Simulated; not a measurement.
Surface energy of the (11-20) surface of wurtzite GaN in its 1x1 cell (cut with top plane 2 Ga + 2 N, bottom plane 2 Ga + 2 N), outermost plane spacing 1.61 Å in the ideal cut, worked from total energies, which count from the potentials' own zero.

Level of theory: RPBE, at the PBE geometry (plane waves to 420 eV, PAW).

Model: 32-atom slab, Ga16N16, 11.3 Å thick at the start, 5x5x1 mesh, Fermi-Dirac 0.025 eV, dipole correction, single point; on the structure that PBE left under its start's symmetry; no spin, no spin-orbit, no U.

| quantity | value |
|---|---|
| slab, Ga16N16 | -66793.8988 eV |
| bulk cell, Ga2N2, on the slab's in-plane mesh | -8349.9026 eV |
| area of one face | 29.228 Å² |

Task: What surface energy follows, as the mean over the slab's two faces?

Result: the slab holds N = 8 bulk cells, so E(slab) − N·E(bulk) = 5.322 eV. Divided by 2A = 58.46 Å² this is 91.0 meV/Å², and with 1 eV/Å² = 16.02 J/m², γ = 1.46 J/m².
